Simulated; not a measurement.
## A computed series for Ti: response to strain and stress

Consider Ti in the hcp (Mg type) structure (space group P6_3/mmc, No. 194; relaxed with 0.1 eV smearing).

```xyz
2
Lattice="2.9398 0.0000 0.0000 -1.4699 2.5459 0.0000 0.0000 0.0000 4.6540" Properties=species:S:1:pos:R:3 pbc="T T T"
Ti     0.0000     1.6973     3.4905
Ti     1.4699     0.8486     1.1635
```

Cartesian axes are those of the cell as printed.

Strains are applied to the cell and any free atomic positions relax; under stress the whole cell relaxes.

Level of theory: PBE, scalar-relativistic without spin-orbit coupling.

Candidates:
(a) uniaxial stress, 2 GPa compression along x
(b) isotropic strain +0.76 %
(c) uniaxial strain ε_yy = −1.14 %

Notes on the quantities. energy relative to the base: free energy F.

Task: Order them by energy relative to the base, highest first.

Result: (b) isotropic strain +0.76 % (+3.1 meV/atom), (a) uniaxial stress, 2 GPa compression along x (+1.9 meV/atom), (c) uniaxial strain ε_yy = −1.14 % (+1.2 meV/atom)

Stability under load was not tested beyond the relaxation. All final runs are without spin polarisation.
